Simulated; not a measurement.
Li₂ZrO₃ (C2/c, No. 15) was calculated with HSE06 (PAW).

Settings: plane-wave cutoff 500 eV, 6×6×4 k mesh (along the axes of the cell as run), gaussian smearing 0.02 eV, scalar-relativistic PAW data made under PBE.

Cell (relaxed with r²SCAN):

```xyz
12
Lattice="2.6850 -4.5172 -0.0046 2.6850 4.5172 -0.0046 -2.0144 0.0000 5.0060" Properties=species:S:1:pos:R:3 pbc="T T T"
Li     2.1814    -2.1805     1.2469
Li     1.1742     2.1805     3.7499
Li     2.1814     0.6775     1.2469
Li     1.1742    -0.6775     3.7499
Zr     2.1814     3.6919     1.2469
Zr     1.1742    -3.6919     3.7499
O      1.3425     2.2586    -0.0023
O      0.3353    -2.2586     2.5007
O      2.1409     0.6837     4.9356
O      1.2147    -0.6837     0.0613
O      0.2075     0.6837     2.5643
O      3.1481    -0.6837     2.4326
```

Question: Predict the band gap.

Answer: 
band gap: 5.52 eV (on the SCF k mesh)

Note: cell and atoms aren't relaxed at this level (largest force component 0.22 eV/Å, pressure -1.7 GPa).

Spin–orbit coupling is not included.

Computing time: about 10 core-minutes (a rough figure).

The program is a code for electronic structure.
